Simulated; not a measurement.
## Short convergence ladders for a (110) slab of CdSe (cut from a parent of space group no. 216; 8 atoms in the cell)

```
CELL_PARAMETERS angstrom
      6.08025     0.00000     0.00000
      0.00000     4.29939     0.00000
      0.00000     0.00000    20.44909
ATOMIC_POSITIONS crystal
  Cd 0.00000 0.25000 0.44744
  Cd 0.50000 0.75000 0.34231
  Cd 0.00000 0.25000 0.65769
  Cd 0.50000 0.75000 0.55256
  Se 0.25000 0.25000 0.34231
  Se 0.75000 0.75000 0.44744
  Se 0.25000 0.25000 0.55256
  Se 0.75000 0.75000 0.65769
```

Base method: LDA (PW92), PAW files made with PBE (plane waves).

Base settings: basis.ecutwfc = 420 eV; kpoints.mp_grid.grid = 2 3 1; hamiltonian.xc = lda; hamiltonian.pseudopotentials = {kind: paw} (the program's default PAW files); scf.occupations.method = fermi_dirac; scf.occupations.width = 0.01 eV.

The count of work is k-points × plane waves × bands × iterations; it is no time. Core times come from one kind of shared machine, to one figure; runs under 30 s give none.

**The vacuum**

The mesh stays at the base's, so the ladder's end is converged at best in this setting alone.

Only quantities that move along the ladder and can be compared are tabulated; the gap is left out on so coarse a mesh.

| vacuum between outermost atoms (Å) | free energy less the last step's (meV/atom) | largest difference of a force vector from the last step's (eV/Å) | count of work / last |
|---|---|---|---|
| 3.0 | -87.36 | 1.089 | 0.26 |
| 4.0 | -14.19 | 0.263 | 0.32 |
| 5.0 | -1.34 | 0.048 | 0.35 |
| 6.0 | -0.05 | 0.010 | 0.38 |
| 7.0 | -0.02 | 0.002 | 0.37 |
| 8.0 | -0.02 | 0.001 | 0.40 |
| 10.0 | 0.00 | 0.001 | 0.45 |
| 12.0 | 0.01 | 0.000 | 0.51 |
| 14.0 | 0.01 | 0.001 | 0.56 |
| 17.0 | 0.01 | 0.001 | 0.64 |
| 20.0 | 0.01 | 0.001 | 0.72 |
| 25.0 | 0.00 | 0.000 | 0.86 |
| 30.0 | 0.00 | 0.000 | 1.0 |

Smallest vacuum between outermost atoms (Å) that holds the forces within 0.005 eV/Å of the last step, with all finer ones: 7.0, at 0.37 of the last step's count of work; the step before is off by 0.010 eV/Å.

Smallest vacuum between outermost atoms (Å) that holds the free energy within 1 meV/atom of the last step, with all finer ones: 6.0, at 0.38 of the last step's count of work; the step before is off by 1.3 meV/atom.

**The k-point mesh**

Only quantities that move along the ladder and can be compared are tabulated.

| kpoints.mp_grid.grid | free energy less the last step's (meV/atom) | largest difference of a force vector from the last step's (eV/Å) | gap on the mesh (eV) | count of work / last | core time / last (rough) |
|---|---|---|---|---|---|
| 1 2 1 | 102.51 | 0.257 | 0.690 | 0.042 | – |
| 2 2 1 | 100.62 | 0.175 | 0.672 | 0.083 | – |
| 2 3 1 | 21.12 | 0.041 | 0.718 | 0.083 | – |
| 3 4 1 | 5.50 | 0.012 | 0.735 | 0.12 | – |
| 4 5 1 | 1.66 | 0.003 | 0.741 | 0.19 | 0.2 |
| 4 6 1 | 0.62 | 0.002 | 0.743 | 0.25 | 0.2 |
| 5 7 1 | 0.23 | 0.001 | 0.745 | 0.25 | 0.3 |
| 6 8 1 | 0.10 | 0.001 | 0.745 | 0.42 | 0.4 |
| 7 9 1 | 0.04 | 0.000 | 0.746 | 0.42 | 0.6 |
| 8 11 1 | 0.01 | 0.000 | 0.746 | 0.62 | 0.6 |
| 9 12 1 | 0.00 | 0.000 | 0.746 | 0.73 | 0.7 |
| 10 14 1 | 0.00 | 0.000 | 0.746 | 1.0 | 1 |

Coarsest kpoints.mp_grid.grid that holds the free energy within 0.5 meV/atom of the last step, with all finer ones: 5 7 1, at 0.25 of the last step's count of work and about 0.3 of the last step's time; the step before is off by 0.62 meV/atom.

Coarsest kpoints.mp_grid.grid that holds the forces within 0.01 eV/Å of the last step, with all finer ones: 4 5 1, at 0.19 of the last step's count of work and about 0.2 of the last step's time; the step before is off by 0.012 eV/Å.

**The plane-wave cutoff**

The mesh stays at the base's, so the ladder's end is converged at best in this setting alone.

Only quantities that move along the ladder and can be compared are tabulated; the gap is left out on so coarse a mesh.

| basis.ecutwfc | free energy less the last step's (meV/atom) | largest difference of a force vector from the last step's (eV/Å) | count of work / last |
|---|---|---|---|
| 210 eV | 3834.49 | 0.101 | 0.12 |
| 250 eV | 683.88 | 0.029 | 0.16 |
| 295 eV | 70.18 | 0.012 | 0.21 |
| 355 eV | 2.14 | 0.001 | 0.28 |
| 420 eV | 1.02 | 0.000 | 0.35 |
| 505 eV | 0.45 | 0.000 | 0.47 |
| 630 eV | 0.15 | 0.000 | 0.65 |
| 840 eV | 0.00 | 0.000 | 1.0 |

Coarsest basis.ecutwfc that holds the free energy within 0.5 meV/atom of the last step, with all finer ones: 505 eV; the step before is off by 1.0 meV/atom.

Coarsest basis.ecutwfc that holds the forces within 0.02 eV/Å of the last step, with all finer ones: 295 eV, at 0.21 of the last step's count of work; the step before is off by 0.029 eV/Å.

On the base run: the starting cell has typed, rounded lattice constants, without a prior relaxation at this level. The slab is cut from that crystal, and its faces are unrelaxed. Its lattice was rescaled by up to half a per cent. Spin polarisation is off, though cut faces can carry moments; a gap of a slab can lie between surface states. In the base run, forces exceed 1 eV/Å.

Left out of this page: 1 run of the series outside the window shown, repeating another row's setting, or not comparable.

Keys are those of the program.
